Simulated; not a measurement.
O on the N site (O_N) in beta Si3N4 (start: the N(1,3-fold) site; 84-site cell, 2×2×2 shifted sampling). Level of theory: PBE, PAW (plane waves to 420 eV). Total energies of the localised charge states, counted from that of charge +1, and their image corrections (point charge with alignment); the host's valence-band maximum lies at 8.028 eV on the cells' energy zero and its gap is 4.25 eV.

```tsv
charge	moment (μB)	E − E(first) (eV)	correction (eV)
+1	not spin-polarised	0.000	0.221
0	1.0	12.102	0.000
−1	not spin-polarised	23.169	0.203
```

Derive the transition levels above the valence-band maximum and say which of them are thermodynamic.

A level is the Fermi energy at which two charges have equal formation energy: ε(q/q′) = [E(q′) + corr(q′) − E(q) − corr(q)] / (q − q′) − E_VBM.
ε(+1/0) = [(12.102 + 0.000) − (0.000 + 0.221)] / 1 − 8.028 = 3.85 eV
ε(0/−1) = [(23.169 + 0.203) − (12.102 + 0.000)] / 1 − 8.028 = 3.24 eV
Charge 0 lies above the lower envelope where its neighbours cross, so the level that counts is ε(+1/−1) = [(23.169 + 0.203) − (0.000 + 0.221)] / 2 − 8.028 = 3.55 eV.
Thermodynamic levels at least 0.1 eV inside the gap: (+1/−1) at 3.55 eV. They hold to tenths of an eV in this cell. Only the charges listed were compared. Flagged in the runs: a host whose relaxation on this sampling wasn't shown to rest.
